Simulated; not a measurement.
**A computed series for CdS: response to strain**

Consider CdS in the zinc blende structure (space group F-43m, No. 216; a = 5.927 Å).

Strains are applied to the cell and any free atomic positions relax.

All numbers come from PBE, spin-orbit coupling left out.

Candidates:
(a) isotropic strain +3.00 %
(b) isotropic strain +2.00 %
(c) isotropic strain +1.50 %

Notes on the quantities. energy relative to the base: free energy F.

Problem. Order them by energy relative to the base, lowest first.

Solution. (c) isotropic strain +1.50 % (+8.3 meV/atom), (b) isotropic strain +2.00 % (+15 meV/atom), (a) isotropic strain +3.00 % (+32 meV/atom)

No phonon test of stability was made.
